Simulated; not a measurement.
A run: Cu3N with a change (N → I); PBE, spin-orbit coupling left out.

Input:

Input:
```yaml
crystal:
  lattice:
    - [5.2630464999, 0, 0]
    - [0, 5.2630464999, 0]
    - [0, 0, 5.2630464999]
  atoms:
    - { symbol: I, position: [0, 0, 0] }
    - { symbol: Cu, position: [0.5, 0, 0] }
    - { symbol: Cu, position: [0, 0, 0.5] }
    - { symbol: Cu, position: [0, 0.5, 0] }
basis: { ecutwfc: 420, ecutrho_ratio: 4, xc_grid: 2, fft_grid_basis: typed }
kpoints: { mp_grid: { grid: [9, 9, 9] } }
hamiltonian:
  xc: pbe
  dispersion: none
  pseudopotentials: { kind: paw }
scf: { occupations: { method: fermi_dirac, width: 0.05 }, convergence: { dr2_threshold: 0.0000000004 } }
output: { forces: true, stress: true }
checkpoint: { write: state.ck, write_every: 1000 }
```

Output (explanatory and most iteration lines left out):

```
Pseudopotential: I, paw, valence charge 17
Pseudopotential: Cu, paw, valence charge 19
Crystal: 4 atoms, lattice volume = 145.785 Å³
Basis set: ecut = 420 eV, 2897 PW (Γ), exchange–correlation on 72×72×72 points (8 copies of the dense FFT grid, shifted against one another)
Bands: 42, of which v1, the nominal top of the filled ones, is band 37 counted from 1 (36 counted from 0)
Symmetry: 48 space group operations
Space group: Pm-3m (ITA 221), of the structure as read, at distance tolerance 5.3e-5 Å
k-points: 35 of 729
Functional: x = pbe(κ = 0.804, μ = 0.2195149727645171), c = pbe(β = 0.06672455060314922)
SCF iter   1: F=—  HF=-27383.204794 eV  |F-HF|=—  |Δ(HF+E_count)|=         —  Δρ=5.49e-3  dr2=2.51e-2  ethr=1.77e-3  ⟨swp⟩=8.3  Hψ=6338  notcnv=0
SCF iter   2: F=—  HF=-27383.249249 eV  |F-HF|=—  |Δ(HF+E_count)|=   4.45e-2  Δρ=1.36e-2  dr2=1.62e-1  ethr=3.39e-5  ⟨swp⟩=2.5  Hψ=3267  notcnv=0
SCF 1 converged in 12 iterations: F = -27383.211457 eV  dr2 = 2.03e-10
SCF converged after 12 iterations
Free energy (F): -27383.211457 eV
Internal energy: -27383.201502 eV  (E = F + TS)
E sigma→0 (E₀):  -27383.206480 eV
Entropy (-TS):   -0.009955 eV (-2.489 meV/atom)
Fermi energy:    4.887179 eV
--- Forces (eV/Å), atoms counted from 1 ---
  atom   1  I     -0.00000000    -0.00000000     0.00000000
  atom   2  Cu    -0.00000000    -0.00000000    -0.00000000
  atom   3  Cu     0.00000000    -0.00000000     0.00000000
  atom   4  Cu     0.00000000     0.00000000    -0.00000000
--- Stress (GPa, compression-positive) ---
        0.009733      -0.000000       0.000000
       -0.000000       0.009733       0.000000
        0.000000       0.000000       0.009733
  P = ⅓ Tr σ = 0.0097 GPa (0.097 kbar)
```

A substituted structure can be a hypothetical phase: it was relaxed in the symmetry of its start and not tested for stability. No spin polarisation for Cu3I.
